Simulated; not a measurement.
## MgS: biaxial strain −2.00 %, plane normal [001], relaxed out of plane

Consider MgS in the rock salt structure (space group Fm-3m, No. 225; a = 5.230 Å). Axes: x, y, z lie along the cube axes.

Modification: biaxial strain −2.00 %, plane normal [001], relaxed out of plane (Cartesian); in-plane vectors clamped, the third vector and the atoms free.

Computed with PBE, no spin-orbit coupling. Γ-centred 11×11×11 mesh, Fermi–Dirac width 0.05 eV.

| quantity | base | changed | shift |
|---|---|---|---|
| volume per atom | 17.88 Å³ | 17.39 Å³ | -0.49 Å³ |
| space group | Fm-3m (No. 225) | I4/mmm (No. 139) | – |
| shortest interatomic distance | 2.615 Å | 2.563 Å | -0.052 Å |
| energy relative to the base (free energy F) | 0 meV/atom | +7.5 meV/atom | +7.5 meV/atom |
| pressure (mean of the normal stresses, compression positive) | 0.0 kbar | 23.7 kbar | +23.64 kbar |
| band gap | 2.76 eV | 2.68 eV | -0.08 eV |
| gap character | – | indirect, Γ → X | – |
| smallest direct gap | 3.60 eV | 3.74 eV | +0.133 eV |
| electron mass | 0.52 mₑ along k, 0.29 mₑ across (at X) | 0.52 mₑ along k, 0.30 mₑ across (at X) | – |
| hole mass | – | 0.24 mₑ out of plane, 0.98 mₑ in plane (at Γ) | – |
| valence-band top at Γ (three highest levels, from the VBM) | 0.00, 0.00, 0.00 eV | 0.00, -0.13, -0.13 eV | – |
| valley order (the lowest conduction-band minima on the path, energy above the VBM, named in the base's zone) | X along ⟨100⟩ 2.76 eV; Γ 3.60 eV | X along [100] 2.68 eV; X along [001] 2.86 eV; Γ 3.74 eV | – |
| out-of-plane strain | – | +1.25 % | – |
| ratio −ε⊥/ε∥ | – | 0.63 | – |

Masses are band curvatures over ±0.01 Å⁻¹ around the edge. Along k means along the line from Γ to the band edge. No phonon test of stability was made. k-point labels follow each cell's own Brillouin zone.
